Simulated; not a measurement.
For Hg₃S₂F₂ (I2₁3, No. 199; start COD 1528807), LDA (PAW) gives:

| Item | Result |
|---|---|
| lattice parameter a | 7.973 Å |
| cohesive energy | 2.87 eV/atom |
| band gap | 1.96 eV |

Q: What does r²SCAN (plane waves, PAW) give for the same quantities?

A: 
- lattice constant a: 8.182 Å (increases by 2.6 %)
- cohesive energy: 2.19 eV/atom (drops by 0.68 eV/atom)
- band gap: 2.42 eV (rises by 0.46 eV)

Changes are worked out from the printed values.

Unless a cell is named, each level is at its own relaxed cell (LDA 18.10, r²SCAN 19.56 Å³/atom).

Levels without +SOC leave out spin–orbit coupling, which shifts energies and cells of such heavy elements.

Levels without +SOC have no spin–orbit coupling; where heavier elements are present it shifts gaps, mostly down, and can invert bands. Density-functional gaps are differences of (generalised) Kohn–Sham levels.

Caveats: the relaxation could not lower the start's symmetry, so the cell can be a saddle point above a distorted one (LDA, r²SCAN). The program's density-functional and Hartree–Fock values are scalar-relativistic unless marked +SOC, with PAW data made under PBE.
